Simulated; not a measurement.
Consider a 20-atom cell of Sr(Zr,Ge)O3 started in the perovskite structure, site fractions Zr 0.500, Ge 0.500, short-range order -1.00 among the nearest mixed sites of the first mixed sublattice (0 is random, a negative value favours unlike neighbours), space group P-1 at the end. Its start:

```yaml
crystal:
  lattice:
    - [4.01251, 4.01244, -0.00031]
    - [-4.01390, 4.01383, -0.00232]
    - [0.00200, -0.00263, 8.03071]
  atoms:
    - { symbol: Sr, position: [0.99983, 0.99423, 0.00200] }
    - { symbol: Sr, position: [0.00096, 0.99469, 0.50220] }
    - { symbol: Sr, position: [0.50102, 0.49481, 0.00245] }
    - { symbol: Sr, position: [0.50195, 0.49641, 0.50169] }
    - { symbol: Ge, position: [0.50150, 0.99494, 0.25127] }
    - { symbol: Zr, position: [0.50076, 0.99613, 0.75162] }
    - { symbol: Zr, position: [0.00164, 0.49479, 0.25160] }
    - { symbol: Ge, position: [0.00102, 0.49609, 0.75193] }
    - { symbol: O, position: [0.49943, 0.99288, 0.01231] }
    - { symbol: O, position: [0.50324, 0.99797, 0.49042] }
    - { symbol: O, position: [0.00250, 0.49869, 0.99062] }
    - { symbol: O, position: [0.99905, 0.49442, 0.51242] }
    - { symbol: O, position: [0.26847, 0.74988, 0.25309] }
    - { symbol: O, position: [0.23908, 0.73608, 0.74980] }
    - { symbol: O, position: [0.73551, 0.23921, 0.24905] }
    - { symbol: O, position: [0.76264, 0.25633, 0.75358] }
    - { symbol: O, position: [0.25689, 0.22835, 0.25017] }
    - { symbol: O, position: [0.24045, 0.25758, 0.75139] }
    - { symbol: O, position: [0.74612, 0.76136, 0.25144] }
    - { symbol: O, position: [0.76127, 0.73457, 0.75141] }
```

Computed with PBE (plane waves to 420 eV, PAW). Spin–orbit coupling is left out; PBE gaps are too small against experiment. Its k-point mesh 4×4×3, Fermi–Dirac width 0.01 eV.

Q: Predict the alloy's volume, bond lengths and gap.

A: 
- volume per atom = 12.76 Å³
- O–Sr bonds (within 1.22 times the sum of covalent radii) = 2.830 Å on average, from 2.601 to 3.068 (48)
- Sr–Zr distances (neighbouring cations, not bonds; within 1.22 times the sum of covalent radii) = 3.460 Å on average, from 3.454 to 3.468 (16)
- Ge–Sr distances (neighbouring cations, not bonds; within 1.22 times the sum of covalent radii) = 3.460 Å on average, from 3.452 to 3.479 (16)
- Ge–O bonds (within 1.22 times the sum of covalent radii) = 1.928 Å on average, from 1.927 to 1.928 (12)
- structure after relaxation = still a perovskite, with tilted octahedra: each Ge keeps six O neighbours, and the tilts spread the Sr–O distances
- PBE gap over the mesh and listed points off it = 3.88 eV
